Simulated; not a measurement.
## N on the 1x1 (100) surface of rock-salt MgO (cut with top plane Mg + O), one in a 1x1 cell, started at the site 'top Mg'

Method: PBE (plane waves to 420 eV, PAW).

Slab: 9 atoms, 6.4 Å thick at the start under the adsorbate (thin: gaps and levels are the slab's own); k 6x6x1, smearing 0.01 eV, dipole-corrected; 4 atoms held, the rest relaxed; start symmetry kept, larger cells not searched; spin-polarised, ending with about 3.0 μB a cell; orders that need a larger cell were not tried, no spin-orbit, no U, no dispersion correction. At the end it is bonded to Mg. In PBE this state lies 0.95 eV over the lowest of the starts that converged ('top O', where the adsorbate paired with a surface O atom).

```json
{
  "adsorption energy against ½ N2(g)": "5.23 eV",
  "gap_of_the_slab_on_its_k_mesh": "0.70 eV",
  "highest_filled_level_below_the_top_vacuum_level": "6.19 eV",
  "change_of_the_step_from_the_bottom_to_the_top_vacuum_level_against_the_clean_slab": "0.98 eV",
  "energy_released_by_relaxation": "0.078 eV",
  "height of the binding atom over the mean of the host atoms within 0.3 Å of the top one": "2.411 Å",
  "magnetic_moment_of_the_cell": "3.00 μB",
  "nearest_host_atoms_of_the_binding_atom": "Mg at 2.41 Å, O at 3.22 Å, O at 4.55 Å",
  "largest_move_of_a_host_atom": "0.04 Å",
  "cost": "roughly 60 core-seconds"
}
```

A negative adsorption energy means that the adsorbate is more stable on the surface than in its reference.
